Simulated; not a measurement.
Stackings of ZrS2 on PtSe2

Shifts are of the upper layer in fractions of its own cell; each row is held in its registry by symmetry or ends near it. The vacuum step is the top level less the bottom one. Sheets (PtSe2 octahedral (1T); ZrS2 octahedral (1T); the planes next to the gap being Se below and S above; layers strained to one cell).

Methods: PBE+D3(BJ) (plane waves to 420 eV, PAW); PBE (plane waves to 420 eV, PAW); r2SCAN (plane waves to 500 eV, PAW). Geometries and values that name no level are of the first. No spin–orbit coupling; PBE gaps are too small against experiment. A dipole correction is on.

```
registry and contact                                                      space group  spacing (Å)  energy over the lowest (meV/Å²)  vacuum step (eV)  PBE gap (eV)
------------------------------------------------------------------------  -----------  -----------  -------------------------------  ----------------  ------------
antiparallel, no shift; facing S atop Se                                         P3m1         3.43                              7.8             +0.31          0.70
antiparallel, shifted by (1/3,2/3); facing atoms over hollows or bridges         P3m1         2.88                              1.1             -0.07          0.28
antiparallel, shifted by (2/3,1/3); facing atoms over hollows or bridges         P3m1         2.88                              0.0             +0.04          0.38
parallel, shifted by (2/3,1/3); facing S atop Se                                 P3m1            …                                …             +0.22          0.64
```

What belongs in the gaps?


- parallel, shifted by (2/3,1/3); facing S atop Se, spacing (Å): 3.46
- parallel, shifted by (2/3,1/3); facing S atop Se, energy over the lowest (meV/Å²): 8.1
